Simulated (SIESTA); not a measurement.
# Input and output of a self-consistent single point for Cr₃Fe (I4/mmm, 4 atoms in the cell) (SIESTA)

Method: LDA PW92, numerical atomic orbitals DZP, PseudoDojo LDA standard norm-conserving potentials (rewritten from UPF to PSML) (SIESTA 5.4.2).

Input:

```
# files in the folder: Cr.psml Fe.psml (PseudoDojo LDA standard)
SystemName  Cr3Fe
SystemLabel cr3fe

NumberOfAtoms                4
NumberOfSpecies              2
%block ChemicalSpeciesLabel
  1 24 Cr
  2 26 Fe
%endblock ChemicalSpeciesLabel
LatticeConstant              1.0 Bohr
%block LatticeVectors
    -3.199429161    3.199429161    7.627038574
     3.199429161   -3.199429161    7.627038574
     3.199429161    3.199429161   -7.627038574
%endblock LatticeVectors
AtomicCoordinatesFormat      Ang
%block AtomicCoordinatesAndAtomicSpecies
     0.000000000    0.000000000    4.036055000  1
    -0.000000000    1.693065000    2.018027500  1
     1.693065000    0.000000000    2.018027500  1
     0.000000000    0.000000000    0.000000000  2
%endblock AtomicCoordinatesAndAtomicSpecies

XC.functional                LDA
XC.authors                   PW92
PAO.BasisSize                DZP
PAO.EnergyShift              0.005 Ry
MeshCutoff                   300 Ry
%block kgrid.MonkhorstPack
    6   0   0  0.0
    0   6   0  0.0
    0   0   6  0.0
%endblock kgrid.MonkhorstPack
OccupationFunction           FD
ElectronicTemperature        1160.45 K
Spin                         polarized
%block DM.InitSpin
  1 +0.00
  2 +0.00
  3 +0.00
  4 +4.00
%endblock DM.InitSpin

MaxSCFIterations             150
SCF.Mixer.Method             Broyden
SCF.Mixer.Weight             0.1
SCF.Mixer.History            6
SCF.DM.Tolerance             1.0E-04
Diag.ParallelOverK           true
WriteForces                  true
Charge.Mulliken              end
```

Output (repeated stretches shortened):

```
reinit: Reading from file input.fdf

reinit: System Name: Cr3Fe
reinit: System Label: cr3fe

NOTE on units for spin output:
{S} is the spin magnetic moment, in units of the Bohr magneton,
assuming a g-factor for the electron spin of exactly 2.
The spin magnetic moment is then numerically equal to the charge inbalance,
in units of electrons, between the spin-up and -down channels.

coor:   Atomic-coordinates input format  =     Cartesian coordinates
coor:                                          (in Angstroms)

siesta: Atomic coordinates (Bohr) and species
siesta:      0.00000   0.00000   7.62704  1        1
siesta:     -0.00000   3.19943   3.81352  1        2
siesta:      3.19943   0.00000   3.81352  1        3
siesta:      0.00000   0.00000   0.00000  2        4

siesta: System type = bulk

initatomlists: Number of atoms, orbitals, and projectors:      4    76    72

siesta: ******************** Simulation parameters ****************************
redata: Spin configuration                          = collinear
redata: Time-Reversal Symmetry                      = T
redata: Number of Atomic Species                    =        2
redata: Mesh Cutoff                                 =   300.0000 Ry
redata: Net charge of the system                    =     0.0000 |e|
redata: Min. number of SCF Iter                     =        0
redata: Max. number of SCF Iter                     =      150
redata: SCF convergence failure will abort job
redata: SCF mix quantity                            = Hamiltonian
redata: Mix DM or H after convergence               =   F
redata: Recompute H after scf cycle                 =   F
redata: Mix DM in first SCF step                    =   T
redata: No kicks to SCF
redata: DM Mixing Weight for Kicks                  =     0.5000
redata: Require Harris convergence for SCF          =   F
redata: Harris energy tolerance for SCF             =     0.000100 eV
   [... lines left out ...]
diag: Used triangular part                          = Lower
diag: Absolute tolerance                            =  0.100E-15
diag: Orthogonalization factor                      =  0.100E-05
diag: Memory factor                                 =  1.0000

superc: Internal auxiliary supercell:     7 x     7 x     9  =     441
superc: Number of atoms, orbitals, and projectors:   1764  33516  31752

                        Single-point calculation

superc: Internal auxiliary supercell:     7 x     7 x     9  =     441
superc: Number of atoms, orbitals, and projectors:   1764  33516  31752

outcell: Unit cell vectors (Ang):
       -1.693065    1.693065    4.036055
        1.693065   -1.693065    4.036055
        1.693065    1.693065   -4.036055

outcell: Cell vector modules (Ang)   :    4.692833    4.692833    4.692833
outcell: Cell angles (23,13,12) (deg):    137.7042    137.7042     61.3564
outcell: Cell volume (Ang**3)        :     46.2769
new_DM -- step:     1
Initializing Density Matrix...

Attempting to read DM from file... Failed...
DM filled with atomic data (user-defined):

InitMesh: MESH = 40 x 40 x 32 = 51200
InitMesh: Mesh cutoff (required, used) =   300.000   302.315 Ry

stepf: Fermi-Dirac step function
        iscf     Eharris(eV)        E_KS(eV)     FreeEng(eV)     dDmax    Ef(eV) dHmax(eV)
   scf:    1   -10514.813306   -10626.930356   -10627.050562  0.842175 -2.467997 20.160311
     spin moment: {S} , |S| = {        0.0        0.0    1.45365 }     1.45365
   scf:    2   -10639.626115   -10653.798329   -10653.916344  0.653369 -2.936752 18.852301
     spin moment: {S} , |S| = {        0.0        0.0    2.25598 }     2.25598
   scf:    3   -10662.276258   -10659.376053   -10659.494197  0.156055 -3.354797  7.620414
     spin moment: {S} , |S| = {        0.0        0.0    2.29817 }     2.29817
   scf:    4   -10667.012661   -10665.181793   -10665.350572  0.384807 -5.107045  1.187024
     spin moment: {S} , |S| = {        0.0        0.0    2.37181 }     2.37181
   scf:    5   -10665.191507   -10665.250238   -10665.420424  0.020834 -5.117667  0.779939
     spin moment: {S} , |S| = {        0.0        0.0    2.37037 }     2.37037
   scf:    6   -10665.254162   -10665.252216   -10665.422382  0.000345 -5.115949  0.770115
   [... lines left out ...]
   scf:   97   -10665.384024   -10665.384029   -10665.602743  0.000030 -5.201101  0.001366
     spin moment: {S} , |S| = {        0.0        0.0    1.23654 }     1.23654
   scf:   98   -10665.384019   -10665.384024   -10665.602743  0.000020 -5.201106  0.001039
     spin moment: {S} , |S| = {        0.0        0.0    1.23642 }     1.23642
   scf:   99   -10665.384014   -10665.384019   -10665.602743  0.000029 -5.201115  0.001337
     spin moment: {S} , |S| = {        0.0        0.0    1.23629 }     1.23629
   scf:  100   -10665.384009   -10665.384014   -10665.602743  0.000019 -5.201120  0.001013
     spin moment: {S} , |S| = {        0.0        0.0    1.23618 }     1.23618
   scf:  101   -10665.384005   -10665.384010   -10665.602743  0.000029 -5.201128  0.001308
     spin moment: {S} , |S| = {        0.0        0.0    1.23605 }     1.23605
   scf:  102   -10665.384000   -10665.384005   -10665.602743  0.000019 -5.201133  0.000988
     spin moment: {S} , |S| = {        0.0        0.0    1.23594 }     1.23594
SCF Convergence by DM+H criterion
max |DM_out - DM_in|         :     0.0000188515
max |H_out - H_in|      (eV) :     0.0009877920
SCF cycle converged after 102 iterations

Using DM_out to compute the final energy and forces

siesta: E_KS(eV) =           -10665.3840

siesta: E_KS - E_eggbox =    -10665.3840

siesta: Atomic forces (eV/Ang):
     1    0.000000    0.000000    0.000000
     2    0.000741   -0.000741   -0.000000
     3   -0.000741    0.000741   -0.000000
     4    0.000000    0.000000    0.000000
   Tot   -0.000000   -0.000000    0.000000
   Max    0.000741
   Res    0.000428    sqrt( Sum f_i^2 / 3N )
   Max    0.000741    constrained

Stress tensor Voigt[x,y,z,yz,xz,xy] (kbar):      175.51      175.51      246.67       -0.06       -0.06        0.32
(Free)E + p*V (eV/cell)   -10671.3573
Target enthalpy (eV/cell)   -10665.6027

siesta: Program's energy decomposition (eV):
siesta: Ebs     =     -2046.862246
siesta: Eions   =     14683.126871
siesta: Ena     =      1482.551528
siesta: Ekin    =      4678.800802
siesta: Enl     =      -733.524933
siesta: Eso     =         0.000000
siesta: Edftu   =         0.000000
siesta: DEna    =       124.470563
siesta: DUscf   =         5.667073
siesta: DUext   =         0.000000
siesta: Ex      =     -1412.816297
siesta: Ec      =      -127.405868
siesta: Exc     =     -1540.222165
siesta: Eharris =    -10665.384000
siesta: Etot    =    -10665.384005
siesta: FreeEng =    -10665.602743

siesta: Stress tensor (static) (eV/Ang**3):
siesta:     0.109545    0.000200   -0.000040
siesta:     0.000200    0.109545   -0.000040
siesta:    -0.000040   -0.000040    0.153958

siesta: Cell volume =         46.276908 Ang**3

siesta: Pressure (static):
siesta:                Solid            Molecule  Units
siesta:          -0.00135434         -0.00135414  Ry/Bohr**3
siesta:          -0.12434952         -0.12433144  eV/Ang**3
siesta:        -199.22989163       -199.20093058  kBar

mulliken: Atomic and Orbital Populations:

mulliken: Spin UP

Species: Cr
Atom  Qatom  Qorb
               3s      4s      4s      3py     3pz     3px     4py     4pz
   [... lines left out ...]
mulliken: Spin DOWN

Species: Cr
Atom  Qatom  Qorb
               3s      4s      4s      3py     3pz     3px     4py     4pz
               4px     3dxy    3dyz    3dz2    3dxz    3dx2-y2 3dxy    3dyz
               3dz2    3dxz    3dx2-y2
   1  7.114   0.946   0.123   0.071   0.969   0.970   0.969   0.209   0.200
              0.209   0.745   0.544   0.509   0.544   0.390  -0.126  -0.048

             -0.041  -0.048  -0.020
   2  7.045   0.941   0.098   0.086   0.975   0.977   0.975   0.168   0.190
              0.168   0.639   0.546   0.477   0.546   0.396  -0.027  -0.049

              0.001  -0.049  -0.012
   3  7.045   0.941   0.098   0.086   0.975   0.977   0.975   0.168   0.190
              0.168   0.639   0.546   0.477   0.546   0.396  -0.027  -0.049

              0.001  -0.049  -0.012

Species: Fe
Atom  Qatom  Qorb
               3s      4s      4s      3py     3pz     3px     4py     4pz
               4px     3dxy    3dyz    3dz2    3dxz    3dx2-y2 3dxy    3dyz
               3dz2    3dxz    3dx2-y2
   4  7.178   0.921   0.025   0.036   0.995   0.996   0.995   0.141   0.161
              0.141   0.725   0.556   0.587   0.556   0.498  -0.047  -0.029

             -0.022  -0.029  -0.028

mulliken: Qtot =       28.382

Mulliken Atomic Populations:
Atom #   charge [q] valence [e]      Sz [e]  Species
     1    -0.363538   14.363538    0.136177  Cr
     2    -0.141535   14.141535    0.051465  Cr
     3    -0.141535   14.141535    0.051465  Cr
     4     0.646607   15.353393    0.996837  Fe
 Total    -0.000000                1.235944
```

The run converged in 102 iterations.

The starting cell comes from a database of computed structures (which also holds hypothetical and non-ambient phases and stackings), without a prior relaxation at this level. The Fe moment fell from its start of 4 to about 1.0 μB, while the Cr atoms, started at zero, took up only small parallel moments. No start with Cr antiparallel to Fe was run, so this state need not be the lowest. Values carry the incompleteness of an atom-centred basis. With a pressure of about -20 GPa the cell is away from its equilibrium volume at this level.

Cost on one core of a shared machine: roughly 10 min.
